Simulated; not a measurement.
Cell of (AlP)4/(ZnSe)4 wurtzite (10-10) superlattice on ZnSe (AlP and ZnSe held in this type, which need not be the stable form), with its geometry taken from a PBE run:

```
CELL_PARAMETERS angstrom
      4.04775     0.00000     0.00000
      0.00000     6.64665     0.00000
      0.00000     0.00000    27.14441
ATOMIC_POSITIONS crystal
  Al 0.00000 0.00531 0.00148
  P  0.00000 0.36925 0.00177
  Al 0.50000 0.49457 0.03999
  P  0.50000 0.86683 0.03746
  Al 0.50000 0.99656 0.12009
  P  0.50000 0.36780 0.12264
  Al 0.00000 0.49603 0.16115
  P  0.00000 0.86752 0.15863
  Al 0.00000 0.99603 0.24107
  P  0.00000 0.36752 0.24359
  Al 0.50000 0.49656 0.28213
  P  0.50000 0.86780 0.27957
  Al 0.50000 0.99457 0.36222
  P  0.50000 0.36683 0.36476
  Al 0.00000 0.50531 0.40074
  P  0.00000 0.86925 0.40045
  Zn 0.00000 0.98987 0.48200
  Se 0.00000 0.37649 0.48622
  Zn 0.50000 0.51210 0.52911
  Se 0.50000 0.88380 0.52922
  Zn 0.50000 0.00768 0.61513
  Se 0.50000 0.38240 0.61469
  Zn 0.00000 0.50886 0.65781
  Se 0.00000 0.88290 0.65838
  Zn 0.00000 0.00886 0.74441
  Se 0.00000 0.38290 0.74384
  Zn 0.50000 0.50768 0.78709
  Se 0.50000 0.88240 0.78753
  Zn 0.50000 0.01210 0.87311
  Se 0.50000 0.38380 0.87300
  Zn 0.00000 0.48987 0.92022
  Se 0.00000 0.87649 0.91600
```

Level of theory: HSE06 (plane waves to 420 eV, PAW). Spin–orbit coupling is left out. Its k-point mesh 4×3×1, Fermi–Dirac width 0.01 eV. HSE06 ran on meshes of its own (4×3×1); its edges and gaps are taken over the mesh and over extra points off it, mostly where PBE has its edges.

Task: Give the plane-averaged electrostatic potential energy of an electron along the normal (the smooth PAW potential), about its mean over the cell.

Result: (z (Å), V (eV)): (0.000, -2.82); (0.283, -3.96); (0.566, -4.63); (0.848, -3.90); (1.272, -1.77); (1.555, 0.62); (1.838, 3.14); (2.121, 4.35); (2.403, 3.80); (2.686, 1.66); (2.969, -0.90); (3.393, -3.25); (3.676, -4.22); (3.959, -4.22); (4.241, -3.24); (4.524, -1.90); (4.807, 0.33); (5.090, 2.89); (5.514, 4.35); (5.796, 3.13); (6.079, 0.63); (6.362, -1.70); (6.645, -3.12); (6.927, -4.13); (7.352, -3.88); (7.634, -2.81); (7.917, -1.15); (8.200, 1.36); (8.483, 3.63); (8.765, 4.37); (9.048, 3.36); (9.472, -0.39); (9.755, -2.45); (10.038, -3.77); (10.321, -4.61); (10.603, -4.08); (10.886, -2.97); (11.169, -1.35); (11.593, 2.62); (11.876, 4.40); (12.158, 4.45); (12.441, 2.41); (12.724, 0.23); (13.007, -0.98); (13.289, -1.42); (13.714, -2.44); (13.996, -2.08); (14.279, -1.44); (14.562, -0.67); (14.845, 0.82); (15.127, 3.11); (15.410, 4.87); (15.834, 3.88); (16.117, 1.47); (16.400, -0.30); (16.683, -1.35); (16.965, -2.08); (17.248, -2.99); (17.531, -2.32); (17.955, -1.11); (18.238, 0.14); (18.520, 2.15); (18.803, 4.44); (19.086, 4.98); (19.369, 3.67); (19.651, 1.27); (20.076, -1.00); (20.358, -1.73); (20.641, -2.75); (20.924, -2.76); (21.207, -1.74); (21.489, -1.02); (21.913, 1.23); (22.196, 3.63); (22.479, 4.96); (22.762, 4.44); (23.044, 2.14); (23.327, 0.15); (23.610, -1.04); (24.034, -1.99); (24.317, -2.47); (24.600, -1.72); (24.882, -1.31); (25.165, -0.62); (25.448, 0.96); (25.731, 3.38); (26.155, 4.49); (26.438, 2.90); (26.720, 0.15); (27.003, -2.08)
